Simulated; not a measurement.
Start from KTaO₃ in the cubic perovskite structure (space group Pm-3m, No. 221; a = 3.9853 Å).

Level of theory: PBEsol (PAW, no SOC).

Strains are applied to the cell and any free atomic positions relax.

One change was made to it. Results:

| quantity | base | after |
|---|---|---|
| energy relative to the base (free energy F) | 0 meV/atom | +2.7 meV/atom |
| pressure | 0.00 GPa | 3.81 GPa |
| smallest direct gap | 2.75 eV | 2.77 eV |
| mean deformation potential ΔEg/Δln V of the fundamental gap (indirect, R to Γ) | – | -2.1 eV |

Question: What was done to the base?
A) isotropic strain −0.60 %
B) isotropic strain −2.40 %
C) isotropic strain −1.20 %
D) isotropic strain −3.00 %

Answer: A, isotropic strain −0.60 %. For comparison, the energy relative to the base in the other runs: isotropic strain −2.40 % gives +45 meV/atom; isotropic strain −3.00 % gives +72 meV/atom; isotropic strain −1.20 % gives +11 meV/atom.

Spin-orbit coupling, missing from the scalar runs, can matter with Ta. Whether these cells are dynamically stable was not tested.
